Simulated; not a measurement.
System: Au vacancy in ZnAu (Pm-3m) (neutral cell). The step: a nearby Au atom hops onto the vacant site; the atom moves 3.27 Å along (-1.02, 0.00, 0.00) of the unit cell; the moving atom starts with neighbours Au at 3.09, 2 Au at 3.19, 2 Au at 3.24; 4 Zn at 2.71, 4 Zn at 2.76 Å and ends with Au at 3.09, 2 Au at 3.19, 2 Au at 3.24; 4 Zn at 2.71, 4 Zn at 2.76 Å. A PBE band (plane-wave PAW, a 2×2×3 k-point mesh shifted by half a step, 36 host sites, 27 SCF runs with any check of the saddle's order, static, no finite-size correction) gives a forward barrier of 0.83 eV. The saddle point's order was not checked, and it lies on a symmetry element of the cell, where a band can be held. Forms of the defect that were not tried may lie lower.

Single points at the band's start and saddle point can refine it. Rough cost of one point, in units of the band's mean SCF on the same machine:

| Level | Cost of one point |
|---|---|
| PBE, a 3×3×5 k-point mesh shifted by half a step | about 3 |
| r2SCAN at 500 eV, a 2×2×3 k-point mesh shifted by half a step | under 2 |

### Question
Which of these move the barrier by more than 0.1 eV, and how far does each move it?

### Answer
Not one does. PBE, a 3×3×5 k-point mesh shifted by half a step: -0.03 eV; r2SCAN at 500 eV, a 2×2×3 k-point mesh shifted by half a step: -0.07 eV. Each functional is compared with PBE at the same k-points.

The program is a first-principles code.
